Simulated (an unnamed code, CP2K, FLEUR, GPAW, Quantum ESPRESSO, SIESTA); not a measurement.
# One structure in several programs: BaNiF6 (R-3m, 8 atoms in the cell)

Self-consistent single point.

```xyz
8
Lattice="3.5840 2.0692 2.2784 -3.5840 2.0692 2.2784 0.0000 -4.1385 2.2784" Properties=species:S:1:pos:R:3 pbc="T T T"
Ba     0.0000     0.0000     3.4176
Ni     0.0000     0.0000     0.0000
F      0.0000     2.7363     3.5163
F      0.0000    -2.7363     3.3189
F     -2.3697    -1.3682     3.5163
F      2.3697     1.3682     3.3189
F      2.3697    -1.3682     3.5163
F     -2.3697     1.3682     3.3189
```

All programs got the same cell, k-point mesh and kind of occupations (in the unnamed code's words: kpoints.mp_grid.grid = 4 4 4; scf.occupations.method = fermi_dirac; scf.occupations.width = 0.05 eV); potentials, basis and cutoffs are each program's usual ones.

```
code                                                                                                                                 model  pressure (GPa)  largest force (eV/Å)  gap on the mesh (eV)  k-points           cutoff
----------------  ------------------------------------------------------------------------------------------------------------------------  --------------  --------------------  --------------------  --------  ---------------
FLEUR                                                         LDA (Perdew-Zunger), all-electron FLAPW (FLEUR), scalar-relativistic valence               –                 0.300                 1.442        13  Kmax 4.8 1/bohr
unnamed                                                                                                LDA (PW92), PAW files made with PBE            0.13                 0.410                 1.489        13           420 eV
CP2K                                                  LDA (Pade form), GPW, DZVP-MOLOPT-SR-GTH basis, GTH-PADE potentials (GTH_POTENTIALS)            2.41                 0.459                 1.446        36      grid 600 Ry
GPAW                                                                         LDA (Perdew-Wang 92), GPAW PAW datasets LDA (gpaw-data 1.0.1)               –                 0.524                 1.555        13           950 eV
SIESTA            LDA PW92, numerical atomic orbitals DZP, PseudoDojo LDA standard norm-conserving potentials (rewritten from UPF to PSML)            2.59                 0.795                 1.368        44      grid 400 Ry
Quantum ESPRESSO                                                                       LDA (PZ), GBRV 1.5 ultrasoft (LDA) pseudopotentials            2.01                 0.536                 1.558        13            50 Ry
```

A dash marks a value that a program does not give, or that is left out as unsure.

Gaps are read on the mesh.

The spread over the programs that give each value: pressure within 2.46 GPa; largest force within 0.495 eV/Å; gap on the mesh within 0.190 eV.

The starting cell comes from a database of computed structures (which also holds hypothetical and non-ambient phases and stackings), without a prior relaxation at this level. Its lattice was rescaled by a random factor within 2.5 % of one.

Problem. Why do the programs differ, and what cannot be compared?

Solution. Differences of this kind can come from the potentials, where these differ, and from what each basis and cutoff leave unconverged. The valence holds different numbers of electrons (FLEUR 68, the unnamed code 70, CP2K 70, GPAW 68, SIESTA 70, Quantum ESPRESSO 70). The zero of total energies and Fermi levels follows the potentials and each program's conventions, so they are not compared here. CP2K and SIESTA use small atom-centred bases, whose incompleteness enters pressures, forces and empty levels differently from a plane-wave cutoff. FLEUR treats all electrons, but the usual bases taken here (sphere radii, linearisation, local orbitals, empty states) were not tested for convergence, so the values are no reference for the others. The unnamed code's pressure is given at a fixed set of plane waves, as the other plane-wave codes print theirs; with its correction for the finite basis it is 0.81 GPa (the shift of 0.67 GPa shows how far the cutoff is from converged). The pressure of GPAW is left out: its cutoff lies under the one at which its stress was checked. The same LDA comes in different parametrisations, which differ slightly. The programs reduce the same mesh by symmetry to different extents, which changes the work and not the result. In the pressure, only two plane-wave programs give a value, and these (unnamed code 0.13 GPa, Quantum ESPRESSO 2.01 GPa) lie too far apart to single out another program; CP2K and SIESTA lie close to Quantum ESPRESSO. In the gap, SIESTA (by 0.187) lies more than 0.12 eV from the median of the plane-wave programs. In the force vectors, FLEUR (by 0.236), the unnamed code (by 0.115) and SIESTA (by 0.271) lie more than 0.08 eV/Å from the median of the plane-wave programs.

Left out of this page: ABINIT (failed or unconverged).

Keys are those of the unnamed code.
